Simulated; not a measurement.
Take PbF2 in the fluorite structure (space group Fm-3m, No. 225) as the base.

```
PbF2
1.0
    0.00000     2.94934     2.94934
    2.94934     0.00000     2.94934
    2.94934     2.94934     0.00000
Pb F
1 2
Direct
  0.00000   0.00000   0.00000
  0.25000   0.25000   0.25000
  0.75000   0.75000   0.75000
```

Cartesian axes are those of the cell as printed.

Computed with PBEsol, PAW, 420 eV (no spin-orbit coupling).

Base values:

| Quantity | Value |
|---|---|
| Valley order | X along ⟨100⟩ 4.31 eV; L along ⟨111⟩ 4.93 eV; a point along ⟨110⟩, about 0.6 Å⁻¹ from Γ 5.30 eV |
| Volume per atom | 17.10 Å³ |

Modification: compressive biaxial strain of 1.50 % in the plane normal to [001], as in epitaxy on a mismatched substrate; the out-of-plane cell vector and the atoms relax.

Q: Estimate the effect on the valley order and volume per atom.

A: The valley order (the lowest conduction-band minima on the path, energy above the VBM, named in the base's zone) goes from X along ⟨100⟩ 4.31 eV; L along ⟨111⟩ 4.93 eV; a point along ⟨110⟩, about 0.6 Å⁻¹ from Γ 5.30 eV to X along [100] 4.22 eV; X along [001] 4.32 eV; L along [1-1-1] 4.87 eV; a point along [1-10], about 0.6 Å⁻¹ from Γ 5.15 eV; the volume per atom decreases by 0.246 Å³, from 17.10 Å³ to 16.86 Å³.

Spin-orbit coupling, missing from the scalar runs, can matter with Pb. The levels and masses belong to the bands next to the band gap. No phonon test of stability was made.
